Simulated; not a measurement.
The starting structures come from a database of crystals and need not be the phases stable at ambient conditions.

Tunnelling through a barrier is set by its complex band structure: the current falls as exp(−2κd) with the smallest κ.

Data:

```
CELL_PARAMETERS angstrom
      4.00768     0.00000     0.00000
      0.00000     4.00768     0.00000
      0.00000     0.00000     3.88745
ATOMIC_POSITIONS crystal
  Ba 0.50000 0.50000 0.50000
  Ti 0.00000 0.00000 0.00000
  O  0.50000 0.00000 0.00000
  O  0.00000 0.50000 0.00000
  O  0.00000 0.00000 0.50000
```

The cell is strained (lengths along the current scaled by 0.97, ions clamped); by r2SCAN it stands under a pressure of 4.1 GPa.

Transport runs along the normal of the first two printed cell vectors, the (001) (indices of the unstrained crystal) plane of the conventional cell.

The gap is the functional's own. No spin-orbit coupling. Mid-gap values are those at the computed energy nearest the middle.

Problem. Predict the band gap and the smallest decay constant κ at mid-gap from the program with r2SCAN.

Solution. Gap 2.16 eV on a 8×8×8 mesh; κ = 0.250 1/Å, at the zone centre.
